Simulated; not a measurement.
## Point defect Fe on the Ga site (Fe_Ga) in beta Ga2O3

Calculation: PBE, PAW (plane waves to 420 eV). Cell: 160 sites, 1×4×2 repeats of a cell of 20 atoms; final energies on a Γ-point mesh. Site at the start: the Ga(1) site. Charged cells carry a point-charge image correction with potential alignment at far atoms. Dielectric constants: PBE linear response of the host. Host gap at this level: 2.00 eV. Zone-centre sampling of a cell this small can put levels off by half an eV or more. Levels are measured in PBE's own, too narrow, gap. Spin–orbit coupling is left out, and no Hubbard U is applied to the open shells. Each state is the lowest found from its start.

Formation energies E_f are given with the Fermi level at the valence-band maximum. Chemical conditions: O-rich (Δμ(Ga) = -4.56 eV, Δμ(Fe) = -2.97 eV, bounded by Fe2O3 (R-3c); only phases computed here count, gases as isolated molecules at 0 K). Reference phases: Fe: bcc Fe, ferromagnetic, Ga: alpha gallium.

Charges with a result: +1, 0, −1. Others weren't obtained, and one of them could lie lower, also by skipping a charge.

| charge | moment (μB) | point group | largest move off a lattice site (Å) | image correction with alignment (eV) | E_f, O-rich (eV) | above the lowest spin state (eV) |
|---|---|---|---|---|---|---|
| +1 | 4.0 | Cs | 0.14 | 0.14 | -0.41 | 0.00 |
| +1 | not spin-polarised | Cs | 0.13 | 0.13 | 0.24 | 0.64 |
| 0 | 5.0 | Cs | 0.04 | 0.00 | 0.17 | 0.00 |
| 0 | 5.0 | Cs | 0.04 | 0.00 | 0.17 | 0.00 |
| −1† | fractional | – | 0.04 | 0.07 | – | 0.00 |
| −1* | not spin-polarised | – | 0.12 | – | – | 1.89 |

* No formation energy or level is given for this state, which lies far above the spin-polarised one.

† Not settled in this cell, so no level is given: charge −1: fractional moment, a level filled in part, carriers not clearly localised, level within 0.1 eV of a band edge or past it.

Point groups are those of the whole cell at tolerances of 0.03 and 0.1 Å ("near" where only the looser one holds); none is given for unsettled states.

Starting moments that weren't kept: charge 0 began with 1 μB and ended with 5.0; charge −1 began with 4 μB and ended with 5.4.

All values are for Fe on the tetrahedral Ga(1) site. The octahedral Ga(2) site, which Fe is known to prefer, isn't covered here.

Transition levels above the valence-band maximum: ε(+1/0) = 0.58 eV. With a charge missing or unsettled, these needn't be thermodynamic levels.

Flagged in the runs: a host whose relaxation on this sampling wasn't shown to rest, zone-centre sampling.
